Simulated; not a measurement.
# What uniaxial strain ε_yy = −4.26 % does to hypothetical Laves-type Mg2Sn

The parent structure is Mg2Sn in the cubic Laves (MgCu2 type) structure (space group Fd-3m, No. 227; a = 8.238 Å). This cell is hypothetical: real Mg2Sn has the antifluorite structure (Fm-3m) and is a narrow-gap semiconductor, so the metallic result below does not describe it. Axes: x, y, z lie along the cube axes.

It is then changed as follows: the cell is compressed by 4.26 % along y with no lateral relaxation, atoms relaxed at fixed cell.

Method: PBEsol (plane waves to 420 eV, PAW, no spin-orbit coupling). Γ-centred 10×10×10 mesh, Fermi–Dirac width 0.05 eV.

```json
[
 {"quantity": "volume per atom", "base": "23.30 Å³", "changed": "22.30 Å³", "shift": "-0.992 Å³"},
 {"quantity": "space group", "base": "Fd-3m (No. 227)", "changed": "I4_1/amd (No. 141)", "shift": "–"},
 {"quantity": "shortest interatomic distance", "base": "2.913 Å", "changed": "2.851 Å", "shift": "-0.0614 Å"},
 {"quantity": "energy relative to the base (free energy F)", "base": "0 meV/atom", "changed": "+7.0 meV/atom", "shift": "+7.0 meV/atom"},
 {"quantity": "pressure (mean of the normal stresses, compression positive)", "base": "0.0 GPa", "changed": "2.0 GPa", "shift": "+2.0 GPa"},
 {"quantity": "band gap", "base": "zero", "changed": "zero", "shift": "–"},
 {"quantity": "stress (xx, yy, zz, yz, xz, xy; compression positive) (rough)", "base": "–", "changed": "(1.8, 2.4, 1.8, 0.0, 0.0, 0.0) GPa", "shift": "–"}
]
```

Cost of the whole job for the changed cell (relaxation, final SCF and bands): roughly 70 core-seconds.

Without a gap, meshes like the base's 10×10×10 leave anisotropic stresses uncertain by several tenths of a GPa, and small strain energies with them. No phonon test of stability was made.

The program is a first-principles code.
